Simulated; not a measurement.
Starting geometry of a relaxation of a model of amorphous Si38O78 on silicon (001), as a relaxation without the moments of this run left it. It is a model cell: composition and starting density were chosen by hand.

```xyz
197
Lattice="11.6036 0.0000 0.0000 0.0000 11.6036 0.0000 0.0000 0.0000 25.5537" Properties=species:S:1:pos:R:3 pbc="T T T"
Si     2.0335     0.3147     0.4684
Si     1.8206     2.7222     0.3365
Si     1.8908     7.6124     0.5756
Si     5.7312    11.4206     0.2824
Si     6.8115     5.0742     0.2425
Si     5.7150     8.6074    24.6552
Si     9.7875     0.4617     0.3942
Si     9.8064     2.8184     0.9877
Si     9.5999     8.1685     0.0999
Si     0.0663    11.5013     1.7258
Si     0.1707     3.6485     1.7164
Si    11.3805     7.6384     1.5666
Si     3.9016    11.3029     1.7430
Si     3.9050     3.3171     1.2403
Si     3.3829     7.1212     2.3710
Si     7.7958    11.3598     1.4748
Si     7.9038     3.7381     1.8459
Si     7.6875     7.5685     1.3068
Si    11.5903     1.7582     3.1420
Si     0.0659     5.7190     2.9151
Si     0.0401     9.5227     2.9982
Si     3.8950     1.6674     2.9677
Si     4.9450     5.3725     1.9212
Si     3.9027     9.3453     3.0924
Si     7.6899     1.6607     2.9412
Si     7.9363     5.8117     2.9483
Si     7.8394     9.4333     2.8721
Si     1.9955     1.9108     4.3410
Si     2.0553     6.0628     4.1161
Si     1.9704     9.6631     4.3896
Si     5.8001     1.7437     4.2978
Si     5.9318     5.6263     4.1194
Si     5.9138     9.5029     4.2908
Si     9.6021     1.7319     4.3555
Si     9.7975     5.7636     4.3252
Si     9.7094     9.5476     4.3330
Si     1.9744    11.5858     5.7516
Si     2.2406     4.0087     5.3623
Si     1.9207     7.7724     5.7644
Si     5.8622    11.4406     5.6478
Si     5.9135     3.7549     5.4733
Si     5.8197     7.5572     5.6140
Si     9.7271    11.4407     5.7390
Si     9.6966     3.7498     5.5478
Si     9.7411     7.6689     5.7474
Si     0.0444    11.4010     7.1444
Si     0.2079     3.8309     6.5168
Si     0.0353     7.7388     7.1725
Si     3.9562    11.5520     7.0081
Si     4.0668     3.8492     6.8408
Si     3.8925     7.6772     7.0480
Si     7.7703    11.4803     7.0271
Si     7.7752     3.8047     6.8630
Si     7.7462     7.6861     7.0414
Si     0.1582     1.9675     8.0030
Si     0.0923     5.5859     8.0566
Si    11.5655     9.5393     8.7716
Si     4.1577     1.9405     8.2532
Si     3.9924     5.6737     8.3317
Si     3.9237     9.6594     8.3788
Si     7.7493     1.8848     8.2368
Si     7.7113     5.6910     8.2666
Si     7.6761     9.6319     8.4819
Si     2.1258     2.5981     9.1423
Si     1.9626     4.9391     9.2916
Si     2.0990     9.8019     9.8407
Si     5.9932     1.9782     9.7589
Si     5.8914     5.5784     9.7168
Si     5.7582     9.5932     9.8905
Si     9.7645     2.8018     8.7068
Si     9.7511     5.0847     9.2083
Si     9.4518     9.6673    10.0679
Si     1.6772     1.2353    10.9290
Si     1.8274     5.2914    11.5684
Si     2.9111     7.9820    12.4169
Si     6.0842     0.0538    11.0898
Si     6.2001     3.8365    11.3156
Si     6.1485     7.5112    10.9610
Si     9.1732    11.3348    11.7256
Si    10.3647     5.1119    11.4344
Si     8.2178     8.2730    11.6061
Si     9.8391     9.8831    21.5510
Si     9.1049     2.7321    14.8104
Si     0.9940     5.3171    17.8604
Si     5.7009     7.1600    13.2941
Si     9.9252     9.6657    14.3471
Si     3.9215     5.1539    14.9960
Si     5.1575     2.7316    24.8752
Si     5.1741     4.1260    20.0508
Si     7.9853     3.5783    20.6584
Si     4.3205     8.6959    17.4991
Si     3.1778     6.7530    23.6738
Si     7.3503     8.3836    22.0464
Si     7.6718     5.0178    13.0790
Si     1.8480     0.6165    16.4621
Si     1.0967     5.9672    15.6524
Si     0.1327     7.3275    13.3232
Si     7.2196     8.8534    13.7359
Si    10.8545     2.1667    12.2943
Si     5.6344    10.1190    15.0655
Si     0.8338     2.7249    23.7497
Si     6.8257     1.1253    15.7929
Si     2.1166     8.8182    21.6145
Si     0.3433     9.8405    19.2840
Si     2.3508    11.0054    18.4992
Si     9.7982     7.1051    22.6914
Si    10.5500     3.7458    19.4608
Si     3.5634     3.5505    13.3064
Si     4.8227    11.4769    20.3748
Si    10.7805     1.8571    17.0787
Si     6.4946     1.7661    18.8329
Si     4.5971     0.8810    13.8302
Si     3.4361     3.7872    22.5968
Si     4.9886     9.1145    20.3034
Si     1.7664    10.2686    24.3253
Si    10.8246    11.5900    23.8627
Si    10.3369     4.1158    22.2541
Si    11.0521    10.5211    16.3729
Si     3.8661     5.6355    17.9241
O      1.8748     3.2879    22.6059
O      2.9344     6.4189    11.9182
O      2.2307     7.4266    22.5193
O      3.9495     3.8022    21.0554
O      1.5329     8.1241    13.2983
O      5.9897     8.1947    21.1982
O      9.0089     4.2908    19.5845
O      3.4410     8.7042    20.6287
O      9.8366     1.2341    11.4367
O      0.1208    10.2426    24.1719
O      4.2600     2.7002    23.4916
O      6.2309     3.9590    24.6585
O      7.5681     0.0369    11.8281
O      4.2663     8.2238    13.2434
O     10.5073     5.7363    22.1913
O      9.9303    11.1662    22.5591
O      8.1542     3.9669    14.3283
O     11.1199     3.4720    20.9646
O      2.5444     6.0818    14.9328
O     11.0883     3.6404    11.6159
O      5.6348     1.7145    14.8038
O     10.3459     2.3942    13.7955
O      0.9285    10.9765    15.7882
O      7.6552     2.1205    19.9516
O      2.2104     9.0235    25.3103
O      3.7553     7.1803    17.4707
O      5.0492     8.9792    16.0812
O      8.2784     7.0440    22.0640
O      6.9567     1.8283    17.2639
O     10.6875     2.3559    18.6309
O      2.2396     6.4509    24.9912
O      5.2908    10.1863    24.8023
O      4.3278    11.0386    14.5526
O      0.1825     6.1436    11.9975
O      0.2961     1.1821    23.4416
O      5.0617     0.4822    12.3179
O      6.2357     8.0930     0.5695
O     11.0338     3.6068    23.6362
O      9.7524    10.8749    13.2206
O      4.2152     4.7644    16.5682
O     10.2638     0.3004    16.8832
O      5.3747     8.7968    18.7390
O      0.7050     1.3884    12.2133
O      6.5773     4.3648    20.8535
O      5.3039     2.8666    19.0217
O      6.9611     8.6535    23.6011
O      5.9143     0.2902    19.1769
O      9.8665     2.9334    16.2436
O      6.5584    11.1420    15.9914
O      2.4368     5.1349    18.5731
O      3.3373     1.9292    13.6176
O      4.7597     3.7233    12.2136
O     11.5462     6.3278    14.5811
O      3.2902     0.0432    19.6804
O      5.1407     6.0510    14.4067
O      2.3329    10.0392    22.7728
O      2.1196     4.0422    12.5881
O      8.1943     1.3892    14.9536
O      3.0942     9.7378    17.7490
O      8.4879     9.0481    14.8356
O      3.6716     5.2895    23.1753
O     10.5022     8.4695    22.0837
O     11.2844     9.5895    17.7413
O      9.2450     5.4078    12.5440
O     10.6005     8.4513    13.3931
O      2.6435     8.8732    11.0871
O      4.4949     7.6734    24.0716
O      0.7636     1.8519    16.6779
O     11.3756     4.9894    18.8253
O      1.9792    11.3055    10.6037
O     10.6284    10.2892    20.1712
O      8.2300     9.6027    21.3710
O      0.9093     6.7967    17.0835
O      8.7748     3.5795    22.1052
O      9.8455     7.1835    24.3072
O      0.9360     4.5037    16.3962
O      5.8339     1.2306    24.9716
O      4.9371     5.4469    19.1237
```

Method: PBE, scalar-relativistic without spin-orbit coupling (plane waves to 420 eV, PAW). Sampling: the zone centre alone; Fermi-Dirac width 0.01 eV; collinear spin, started from moments on atoms (at the end a net moment of 2.0 μB, with unpaired spins of both signs, a broken-symmetry state; no other order was tried). The cell may change along c alone.

Cut-offs for bonds: Si-Si 2.60 Å, Si-O 2.00 Å, O-O 1.58 Å. Two cations that share two anions don't count as bonded, nor two that share one unless they lie closer than Si-Si 2.38 Å.

Problem. What does the relaxation do?

Solution. The energy falls by 1 meV/atom in 13 steps, and the largest force component goes from 0.27 to 0.027 eV/Å. The run converged. The volume changes by -0.4 %, to 3428.3 Å³ (the energy change holds a step of up to some meV/atom where a fresh plane-wave basis is taken at the new cell). Stress components of up to 2.7 GPa stay. Mean coordination at one set of cut-offs (metal atoms count anions alone where O, N, F or Cl are present; crystal and film together): Si 3.91 to 3.91, O 2.01 to 2.01.

Problem. Which 12 atoms move most, and how (Å, apart from the cell's own change and a common shift)?

Solution. 
| atom | dx | dy | dz |
|---|---|---|---|
| Si70 | 0.04 | 0.06 | -0.31 |
| Si9 | 0.01 | -0.25 | 0.08 |
| Si44 | -0.02 | -0.07 | 0.19 |
| Si53 | -0.14 | 0.02 | -0.05 |
| Si35 | 0.01 | -0.06 | 0.11 |
| O175 | -0.10 | 0.00 | -0.04 |
| O194 | -0.01 | -0.10 | 0.01 |
| Si47 | 0.08 | -0.01 | -0.06 |
| Si41 | -0.07 | 0.03 | -0.07 |
| Si55 | 0.09 | 0.00 | -0.02 |
| O183 | -0.04 | 0.03 | -0.08 |
| Si12 | 0.05 | -0.03 | 0.05 |
